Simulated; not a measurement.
**Br on the 1x1 (110) surface of bcc W, one in a 1x1 cell, started at the site 'top W'**

These are PBE (plane waves to 420 eV, PAW) values and carry that method's errors.

Model: 5-atom slab, 6.6 Å thick at the start under the adsorbate (thin: gaps and levels are the slab's own), 12x12x1 mesh, Fermi-Dirac 0.1 eV, dipole correction, 2 atoms held, the rest relaxed; held to the start's symmetry, so lower structures may exist; no spin, no spin-orbit, no U, no dispersion correction. There is one Br for each surface W atom, with Br atoms only 2.76 Å apart, so the values are those of a crowded full layer, not of a lone Br atom. At the end it is bonded to W. In PBE it is, or lies within 0.03 eV of, the lowest of the starts that converged.

```
Property                                                                                                               Result
--------------------------------------------------------------------------------------  -------------------------------------
adsorption energy against ½ Br2(g)                                                                                   -0.39 eV
work function of the top face                                                                                         4.10 eV
change of the work function                                                                                          -0.72 eV
change of the step from the bottom to the top vacuum level, against the clean slab                                   -0.67 eV
energy released by relaxation                                                                                         0.13 eV
height of the binding atom over the mean of the host atoms within 0.3 Å of the top one                                2.601 Å
host atoms of one cell, nearest images                                                  W at 2.60 Å, W at 5.07 Å, W at 7.06 Å
largest move of a host atom                                                                                            0.02 Å
cost                                                                                                  roughly 80 core-seconds
```

A negative adsorption energy means that the adsorbate is more stable on the surface than in its reference. The distances are from Br and count each W atom of the cell once, at its nearest image; further images of the top W atom lie between the first two distances.
